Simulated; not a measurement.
The parent structure is GaSe in the beta-GaS type structure (space group P6_3/mmc, No. 194; a = 3.753 Å, c = 16.118 Å; layered, stacked along the Cartesian z axis). Axes: x lies along a and z along c of the hexagonal cell.

Structures relaxed with r2SCAN+rVV10, no SOC, earlier PAW set.

Base:

Simulated powder pattern, Cu Kα1, λ = 1.54056 Å (kinematic, ideal powder, no thermal factors, no anomalous dispersion; the 14 strongest lines at most, above 2 %, up to 2θ = 90°):

| 2θ (°) | I/Imax (%) | hkl |
|---|---|---|
| 10.97 | 16 | (002) |
| 22.04 | 67 | (004) |
| 27.42 | 82 | (100) |
| 32.16 | 100 | (103) |
| 35.45 | 29 | (104) |
| 39.33 | 17 | (105) |
| 48.41 | 97 | (107) |
| 48.47 | 67 | (110) |
| 53.85 | 34 | (114) |
| 56.59 | 10 | (200) |
| 59.37 | 17 | (203) |
| 70.43 | 12 | (1 0 11) |
| 70.92 | 30 | (207) |
| 80.06 | 14 | (213) |

After one change:

Simulated powder pattern, Cu Kα1, λ = 1.54056 Å (kinematic, ideal powder, no thermal factors, no anomalous dispersion; the 14 strongest lines at most, above 2 %, up to 2θ = 90°):

| 2θ (°) | I/Imax (%) |
|---|---|
| 11.06 | 16 |
| 22.22 | 68 |
| 27.01 | 85 |
| 31.88 | 100 |
| 35.25 | 31 |
| 39.21 | 17 |
| 47.72 | 70 |
| 48.44 | 97 |
| 53.24 | 37 |
| 58.54 | 17 |
| 70.36 | 31 |
| 70.79 | 13 |
| 78.78 | 14 |
| 89.49 | 33 |

Question: Which change produced these results?
A) uniaxial strain ε_zz = −5.63 %
B) isotropic strain −0.94 %
C) biaxial strain +1.48 %, plane normal [001], relaxed out of plane
D) biaxial strain −0.88 %, plane normal [001], relaxed out of plane

Answer: C, biaxial strain +1.48 %, plane normal [001], relaxed out of plane. Its volume per atom is 25.10 Å³ against 24.57 Å³, and its space group is P6_3/mmc (No. 194).

No phonon test of stability was made.
